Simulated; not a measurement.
Effect of uniaxial strain ε_zz = −2.50 % on CaS

The reference is CaS in the rock salt structure (space group Fm-3m, No. 225; a = 5.712 Å). Axes: x, y, z lie along the cube axes.

One thing is altered: uniaxial strain ε_zz = −2.50 %, all other strain components held at zero, atoms relaxed at fixed cell.

Level of theory: PBE (plane waves to 420 eV, PAW, no SOC). Γ-centred 10×10×10 mesh, Fermi–Dirac width 0.05 eV.

- Volume per atom = 22.71 Å³ (base 23.30 Å³)
- Shortest interatomic distance = 2.785 Å (base 2.856 Å)
- Energy relative to the base (free energy F) = +6.2 meV/atom
- Pressure (mean of the normal stresses, compression positive) = 1.61 GPa (base -0.01 GPa)
- Band gap = 2.30 eV (base 2.38 eV)
- Gap character = indirect, Γ → M
- Smallest direct gap = 3.10 eV (base 3.18 eV)
- Electron mass = 1.4 mₑ along k, 0.31 mₑ across (at X) (base 1.4 mₑ along k, 0.31 mₑ across (at X))
- Hole mass = 0.23 mₑ along z, 1.2 mₑ across (at Γ)
- Valence-band top at Γ (three highest levels, from the VBM) = 0.00, -0.02, -0.02 eV (base 0.00, 0.00, 0.00 eV)
- Stress (xx, yy, zz, yz, xz, xy; compression positive) = (0.61, 0.61, 3.60, 0.00, 0.00, 0.00) GPa

Final structure:

```
CaS
1.0
    0.00000     2.85601     2.78461
    2.85601     0.00000     2.78461
    2.85601     2.85601     0.00000
Ca S
1 1
Direct
  0.00000   0.00000   0.00000
  0.50000   0.50000   0.50000
```

Cost of the whole job for the changed cell (relaxation, final SCF and bands): about 16 core-seconds (a rough figure).

Masses are band curvatures over ±0.01 Å⁻¹ around the edge. Along k means along the line from Γ to the band edge. No phonon test of stability was made. Labels are those of the standard path for the cell's own space group.

The program is a first-principles code.
